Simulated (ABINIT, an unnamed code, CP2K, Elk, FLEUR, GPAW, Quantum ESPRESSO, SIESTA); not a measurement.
# Code comparison for CsBr (Pm-3m, 2 atoms in the cell)

Self-consistent single point.

```yaml
crystal:
  lattice:
    - [4.33816, 0.00000, 0.00000]
    - [0.00000, 4.33816, 0.00000]
    - [0.00000, 0.00000, 4.33816]
  atoms:
    - { symbol: Cs, position: [0.00000, 0.00000, 0.00000] }
    - { symbol: Br, position: [0.50000, 0.50000, 0.50000] }
```

All programs got the same cell, k-point mesh and kind of occupations (some realise fixed ones as a very narrow smearing) (in the unnamed code's words: kpoints.mp_grid.grid = 6 6 6; scf.occupations.method = fixed); potentials, basis and cutoffs are each program's usual ones.

```
code                                                                                                                                model  pressure (GPa)  gap on the mesh (eV)  k-points           cutoff
----------------  -----------------------------------------------------------------------------------------------------------------------  --------------  --------------------  --------  ---------------
GPAW                                                                                         PBE, GPAW PAW datasets PBE (gpaw-data 1.0.1)            0.52                 4.386        20           550 eV
unnamed                                                                                                                    PBE, PAW files            0.47                 4.387        20           420 eV
SIESTA            GGA PBE, numerical atomic orbitals DZP, PseudoDojo PBE standard norm-conserving potentials (rewritten from UPF to PSML)            0.50                 4.201       132      grid 400 Ry
Elk                                                          PBE, all-electron FP-LAPW, Elk's shipped species files, default APW+lo basis               –                 4.434        20          default
CP2K                                                              PBE, GPW, DZVP-MOLOPT-SR-GTH basis, GTH-PBE potentials (GTH_POTENTIALS)            0.55                 4.441       112      grid 500 Ry
FLEUR                                                                        PBE, all-electron FLAPW (FLEUR), scalar-relativistic valence               –                 4.474        20  Kmax 3.8 1/bohr
ABINIT                                                                                                        PBE, PAW (JTH v2.0 PBE PAW)            0.37                 4.372        20            21 Ha
Quantum ESPRESSO                                                          PBE, PseudoDojo standard norm-conserving (PBE) pseudopotentials            0.45                 4.386        20            50 Ry
```

A dash marks a value that a program does not give, or that is left out as unsure.

Gaps are read on the mesh.

The spread over the programs that give each value: pressure within 0.18 GPa; gap on the mesh within 0.273 eV.

The starting cell comes from a database of computed structures (which also holds hypothetical and non-ambient phases and stackings), without a prior relaxation at this level. Its lattice was rescaled by a random factor within 2.5 % of one.

Question: Why do the programs differ, and what cannot be compared?

Answer: Differences of this kind can come from the potentials, where these differ, and from what each basis and cutoff leave unconverged. The zero of total energies and Fermi levels follows the potentials and each program's conventions, so they are not compared here. SIESTA and CP2K use small atom-centred bases, whose incompleteness enters pressures, forces and empty levels differently from a plane-wave cutoff. Elk and FLEUR treat all electrons, but the usual bases taken here (sphere radii, linearisation, local orbitals, empty states) were not tested for convergence, so the values are no reference for the others. The unnamed code's pressure is given at a fixed set of plane waves, as the other plane-wave codes print theirs. The programs reduce the same mesh by symmetry to different extents, which changes the work and not the result. In the gap, SIESTA (by 0.185) lies more than 0.12 eV from the median of the plane-wave programs.

The unnamed code is a quantum-chemistry and plane-wave program.

Keys are those of the unnamed code.
